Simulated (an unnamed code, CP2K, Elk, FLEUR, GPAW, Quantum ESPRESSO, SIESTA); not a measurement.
# PdI2 (Pnnm, 6 atoms in the cell) computed with different codes at matched settings

Self-consistent single point, at a second geometry (lattice scaled by 0.98). First geometry:

```
CELL_PARAMETERS angstrom
      7.04285     0.00000     0.00000
      0.00000     8.03338     0.00000
      0.00000     0.00000     3.90736
ATOMIC_POSITIONS crystal
  Pd 0.00000 0.00000 0.00000
  Pd 0.50000 0.50000 0.50000
  I  0.30319 0.35933 0.00000
  I  0.69681 0.64067 0.00000
  I  0.80319 0.14067 0.50000
  I  0.19681 0.85933 0.50000
```

Shared settings, as the unnamed code writes them: kpoints.mp_grid.grid = 2 2 3; scf.occupations.method = fixed. Potentials and cutoffs stand in the table.

| code | model | ΔF from the first geometry (meV/atom) | pressure (GPa) | largest force (eV/Å) | gap on the mesh (eV) | cutoff |
|---|---|---|---|---|---|---|
| SIESTA | GGA PBEsol, numerical atomic orbitals DZP, PseudoDojo PBEsol standard norm-conserving potentials (rewritten from UPF to PSML) | -24.7 | -0.40 | 0.405 | 0.690 | grid 400 Ry |
| unnamed code | PBEsol, PAW files made with PBE | -18.0 | -0.05 | 0.096 | 0.813 | default |
| CP2K | PBEsol, GPW, DZVP-MOLOPT-SR-GTH basis, GTH-PBE potentials (GTH_POTENTIALS) | 9.2 | 2.21 | 0.713 | 0.726 | grid 500 Ry |
| FLEUR | PBEsol, all-electron FLAPW (FLEUR), scalar-relativistic valence | -16.2 | – | 0.121 | 0.806 | Kmax 4.3 1/bohr |
| GPAW | PBEsol, GPAW PAW datasets PBEsol (made by gpaw-setup) | -10.8 | 0.56 | 0.243 | 0.798 | 600 eV |
| Elk | PBEsol, all-electron FP-LAPW, Elk's shipped species files, APW+lo basis with extra local orbitals | -13.4 | – | – | 0.841 | rgkmax 7.5 |
| Quantum ESPRESSO | PBEsol, PseudoDojo standard norm-conserving (PBESOL) pseudopotentials | -18.8 | -0.10 | 0.088 | 0.804 | 85 Ry |

A dash marks a value that a program does not give, or that is left out as unsure.

Gaps are read on the mesh.

On the unnamed code's run: spin-orbit coupling is off.

The spread over the programs that give each value: ΔF from the first geometry within 33.9 meV/atom; pressure within 2.61 GPa; largest force within 0.625 eV/Å; gap on the mesh within 0.151 eV.

SIESTA and CP2K use small atom-centred bases, whose incompleteness enters pressures, forces and empty levels differently from a plane-wave cutoff. FLEUR and Elk treat all electrons, but the usual bases taken here (sphere radii, linearisation, local orbitals, empty states) were not tested for convergence, so the values are no reference for the others. The unnamed code's pressure is given at a fixed set of plane waves, as the other plane-wave codes print theirs. In the pressure, CP2K (by 2.26) lies more than 1 GPa from the median of the plane-wave programs. In the force vectors, SIESTA (by 0.318), CP2K (by 0.623) and GPAW (by 0.152) lie more than 0.08 eV/Å from the median of the plane-wave programs.

The shared mesh is coarse (it stands for a supercell whose shortest vector is 11 Å), so the values are not converged in it.

The starting cell comes from a database of computed structures (which also holds hypothetical and non-ambient phases and stackings), without a prior relaxation at this level. Its lattice was rescaled by a random factor within 2.5 % of one. For this run, on top of that: lattice scaled by 0.98.

Left out of this page: ABINIT (with a known weakness of the program).

Keys are those of the unnamed code.
